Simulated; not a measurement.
Band offset of MgSe/CaS (001) on MgSe by the potential line-up, from a (001) superlattice of 6 layers of MgSe and 6 of CaS (both in the rock salt type), in-plane lattice that of MgSe; the cell holds Mg6Se6Ca6S6. Offsets are the edge of CaS less that of MgSe.

Levels used, each named beside its values: PBE (plane waves to 420 eV, PAW); HSE06 (plane waves to 420 eV, PAW). Geometries and values that name no level are of the first. Spin–orbit coupling is left out; PBE gaps are too small against experiment. Its k-point mesh 6×6×1, Fermi–Dirac width 0.01 eV. HSE06 ran on meshes of its own (5×5×4); its edges and gaps are taken over the mesh and over extra points off it, mostly where PBE has its edges.

| quantity (eV) | MgSe | CaS |
|---|---|---|
| valence edge over the bulk's mean potential (HSE06) | 2.029 | 2.465 |
| conduction edge over the same (HSE06) | 4.648 | 5.732 |

In the superlattice the mean electrostatic potential energy in CaS lies -1.376 eV against that in MgSe (PBE).

**Question.** Work out the offsets and the type of alignment.

**Answer.** Valence: 2.465 − (2.029) + (-1.376) = -0.94 eV. Conduction: 5.732 − (4.648) + (-1.376) = -0.29 eV. The junction is type II (staggered).
